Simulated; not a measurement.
## Cd2SnO4 (Imma, No. 74, 14 atoms in the cell; start mp-675857): band gap by level of theory

No measured value is used here.

```csv
level (code),value (eV)
LDA,0.22
PBEsol+SOC,0.26
dielectric-dependent PBEsol hybrid,1.89
HSE06,1.85
PBE0,…
```

Task: What belongs in the gaps?

Result: 
- PBE0, value (eV): 2.54

Computed values are for a static lattice. Levels without +SOC have no spin–orbit coupling; where heavier elements are present it shifts gaps, mostly down, and can invert bands.  The dielectric-dependent PBEsol hybrid took an exact-exchange fraction of 0.190 (1/ε∞ as computed). PBEsol+SOC: the gap is read on the k mesh or supercell of the run alone and can be too large. Values are at the PBEsol cell. Cutoffs and k meshes differ between the levels. The program's density-functional and Hartree–Fock values are scalar-relativistic unless marked +SOC, with PAW data made under PBE.

A start named mp-… is a Materials Project structure, which need not be a measured phase.
